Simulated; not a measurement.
Take MgO in the rock salt structure (space group Fm-3m, No. 225; a = 4.254 Å) as the base. Axes: x, y, z lie along the cube axes.

It is then changed as follows: tensile biaxial strain of 3.75 % in the plane normal to [110], as in epitaxy on a mismatched substrate; the out-of-plane cell vector and the atoms relax.

Levels (PAW): PBE (420 eV, spin-orbit coupling left out); r2SCAN (500 eV, spin-orbit coupling left out); HSE06 (420 eV, spin-orbit coupling left out); PBE+SOC (420 eV, spin-orbit coupling included).

One geometry, relaxed with PBE, under each level:

The valence-band top lists the three highest levels at Γ (Kramers pairs under SOC), from the VBM.

| level | band gap | lowest conduction level above the VBM at special points | valence-band top at Γ | electron mass | pressure |
|---|---|---|---|---|---|
| PBE | 3.71 eV | Γ 3.71 eV; R 7.04 eV; S 7.30 eV; X 8.36 eV | 0.00, -0.14, -0.36 eV | 0.33 mₑ out of plane, 0.31 mₑ in plane (at Γ) | -7.84 GPa |
| r2SCAN | 4.56 eV | Γ 4.56 eV; R 7.91 eV; S 8.18 eV; X 9.32 eV | – | 0.35 mₑ out of plane, 0.33 mₑ in plane (at Γ) | -12.98 GPa |
| HSE06 | 5.37 eV | Γ 5.37 eV; R 8.77 eV; S 9.04 eV | – | – | – |
| PBE+SOC | 3.71 eV | Γ 3.71 eV; R 7.04 eV; S 7.30 eV; X 8.35 eV | 0.00, -0.14, -0.36 eV | 0.33 mₑ out of plane, 0.31 mₑ in plane (at Γ) | -7.84 GPa |

A biaxial case was relaxed in a doubled cell and then solved in the primitive one. Single points use the geometry relaxed with PBE. Their cutoffs differ, which shifts pressures a little. Differences between runs with and without spin-orbit coupling are approximate. Effective masses come from finite differences of ±0.01 Å⁻¹. Stability against distortions was not tested. Labels are those of the standard path for the cell's own space group.
